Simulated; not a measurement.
## Effect of tensor shear ε_xy = +1.33 % on CsPbCl3

Start from CsPbCl$_{3}$ in the cubic perovskite structure (space group Pm-3m, No. 221; a = 5.619 Å). Axes: x, y, z lie along the cube axes.

The change: tensor shear ε_xy = +1.33 % (engineering shear γ = 0.0266); the atoms relax in the strained cell.

Calculations: plane-wave PAW DFT at the PBEsol level (unnamed code 420 eV), no spin-orbit coupling. Settings: 6×6×6 k-points, 0.05 eV Fermi–Dirac smearing.

| quantity | base | changed | shift |
|---|---|---|---|
| volume per atom | 35.48 Å³ | 35.47 Å³ | -0.01 Å³ |
| space group | Pm-3m (No. 221) | Cmmm (No. 65) | – |
| energy relative to the base (free energy F) | 0 meV/atom | +0.4 meV/atom | +0.4 meV/atom |
| pressure (mean of the normal stresses, compression positive) | 0.00 GPa | 0.00 GPa | 0.00 GPa |
| band gap | 1.83 eV | 1.78 eV | -0.05 eV |
| gap character | – | direct at T | – |
| valley order (the lowest conduction-band minima on the path, energy above the VBM, named in the base's zone) | R along ⟨111⟩ 1.83 eV; Γ 3.24 eV | R along [111] 1.78 eV; Γ 3.25 eV | – |
| stress (xx, yy, zz, yz, xz, xy; compression positive) | – | (0.00, 0.00, 0.00, 0.00, 0.00, -0.13) GPa | – |

Spin-orbit coupling, missing from the scalar runs, can matter with Pb. Whether these cells are dynamically stable was not tested. Many cubic perovskites are stable only at high temperature; tilts and polar distortions were not tested. This is not the structure that CsPbCl3 has at room temperature and ambient pressure. Labels are those of the standard path for the cell's own space group.
